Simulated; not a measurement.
Lattice parameter c of SnS2 (model structure, started from the rutile type, P4₂/mnm, No. 136, 6 atoms in the cell) at several levels of theory

No measured value is used here.

| level (code) | value (Å) |
|---|---|
| PBE | 3.811 |
| PBEsol | 3.789 |
| PBE-D3(BJ) | (withheld) |

**Question.** What belongs in the gaps?

**Answer.** 
- PBE-D3(BJ), value (Å): 3.815

The program's density-functional and Hartree–Fock values are scalar-relativistic unless marked +SOC, with PAW data made under PBE.

A model structure was made by putting elements into a prototype or built by hand; it is no filed structure, need not be a known phase, and can be a saddle point held by its symmetry.
